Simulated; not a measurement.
One thermal frame of KMgF3 (cubic perovskite), cell K8Mg8F24, started from the crystal [in the run: it stayed crystalline; mean temperature 1297 K (target 1230 K); density 2.63 g/cm³, volume +20 % from the start crystal's; mean pressure -0.8 GPa against a target of 0], 1230 K, computed (plane waves, PAW) at several levels on the same positions and k-sampling (Γ only); no spin polarisation or spin-orbit coupling.

The frame comes from MD with PBE. The base level is PBE (cutoff 420 eV), whose static pressure on this k-sampling is -1.7 GPa. On the run's last frame a denser k-mesh moved the forces by 0.002 eV/Å rms, the static pressure by -0.02 GPa and the free energy by -2 meV/atom, which is about how far such values are converged. That check is the base level's. Differences between levels on one k-sampling err less than the absolute values. Cutoffs of the other levels: 500 eV for r2SCAN, the files' default (420 eV for most) otherwise. Volume per atom 15.22 Å³.

```
level   static pressure less the base's (GPa)  rms force change from the base (eV/Å)  gap at the supercell's Γ (eV)            cost
------  -------------------------------------  -------------------------------------  -----------------------------  --------------
PBE                                         0                                      0                           5.35          (base)
r2SCAN                                   -2.9                                   0.04                           6.16  (not compared)
```

The program is a quantum-chemistry and plane-wave code.
